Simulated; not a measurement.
Take Bi2Te3 in the Bi2Te3 type structure (space group R-3m, No. 166; a = 4.387 Å, c = 30.286 Å (hexagonal axes)) as the base.

(Cell as relaxed with PBE-D3(BJ).)

Levels (PAW): PBE-D3(BJ) (420 eV, no spin-orbit coupling); r2SCAN+rVV10 (500 eV, no spin-orbit coupling).

Each level relaxes its own structure.

| base | PBE-D3(BJ) | r2SCAN+rVV10 |
|---|---|---|
| volume per atom | 33.65 Å³ | 34.99 Å³ |
| lattice parameter a | 4.387 Å | 4.395 Å |
| band gap | 0.26 eV | 0.68 eV |

Perturbation: every Bi is replaced by Sb; the structure is relaxed again.

| quantity | PBE-D3(BJ) | r2SCAN+rVV10 |
|---|---|---|
| shortest interatomic distance | 3.005 Å | … |
| c/a ratio | 6.973 | … |

Task: Given the PBE-D3(BJ) results, estimate those of r2SCAN+rVV10.

Result: 
- shortest interatomic distance, r2SCAN+rVV10: 3.001 Å
- c/a ratio, r2SCAN+rVV10: 7.216

PBE-D3(BJ)'s shortest interatomic distance lies 0.004 Å above r2SCAN+rVV10's (0.1 %); PBE-D3(BJ)'s c/a ratio lies 0.243 below r2SCAN+rVV10's. Neither level is exact; r2SCAN+rVV10 is the comparison here, not a measurement.

With Bi, Sb and Te present, leaving out spin-orbit coupling can change the band edges. Stability against distortions was not tested. A zero or small gap of Sb2Te3 and Bi2Te3 can be the functional's error rather than a property of the material.
